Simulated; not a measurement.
O on the 1x1 (110) surface of NiAl (cut with top plane Al + Ni), one in a 1x1 cell, energies for each (11.8 Å²). Energies are against ½ O2(g), without zero-point or thermal terms; each row is named by its start.

Host crystal: NiAl, a metal or without a clear band gap (PBE).

Level of theory: PBE (plane waves to 420 eV, PAW).

### Question
Which site binds most strongly?
A) hollow Al-Al-Ni
B) top Al
C) hollow Al-Ni-Ni
D) top Ni

### Answer
A, hollow Al-Al-Ni. Adsorption energies: hollow Al-Al-Ni -3.31 eV; hollow Al-Ni-Ni -2.08 eV; top Al -0.41 eV; top Ni 0.03 eV.
